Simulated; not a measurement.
**BeO, response to strain**

The parent structure is BeO in the wurtzite structure (space group P6_3mc, No. 186; a = 2.712 Å, c = 4.405 Å). Axes: x lies along a and z along c of the hexagonal cell.

Strains are applied to the cell and any free atomic positions relax; under biaxial strain the out-of-plane vector relaxes too; under stress the whole cell relaxes.

Levels (PAW): PBE (420 eV, no spin-orbit coupling); r2SCAN (500 eV, spin-orbit coupling left out).

The base cell above is that of PBE; each level relaxes its own structures.

| case | band gap, PBE | band gap, r2SCAN |
|---|---|---|
| biaxial strain −4.06 %, plane normal [001], relaxed out of plane | 7.88 eV | 9.03 eV |
| biaxial strain −0.79 %, plane normal [001], relaxed out of plane | 7.59 eV | 8.70 eV |
| biaxial strain +1.95 %, plane normal [001], relaxed out of plane | 7.06 eV | 8.12 eV |
| isotropic strain −0.91 % | 7.74 eV | 8.86 eV |
| isotropic strain +2.78 % | 6.64 eV | 7.67 eV |
| isotropic strain +3.99 % | 6.31 eV | 7.32 eV |
| uniaxial strain ε_yy = −3.33 % | 7.66 eV | 8.78 eV |
| uniaxial strain ε_yy = +0.87 % | 7.35 eV | 8.44 eV |
| tensor shear ε_yz = −1.68 % | 7.36 eV | 8.46 eV |
| strain tensor (xx, yy, zz, yz, xz, xy) = (+1.45, −0.36, −0.48, −0.25, −0.63, −0.22) % | 7.34 eV | 8.43 eV |
| uniaxial stress, 8 GPa compression along x | 7.50 eV | 8.60 eV |
| tensor shear ε_xz = −3.08 % | 7.26 eV | 8.35 eV |

PBE lies below r2SCAN in every row, by 1.01 eV to 1.15 eV. They put the cases in the same order.

Beyond what the load breaks, stability against distortions was not tested.
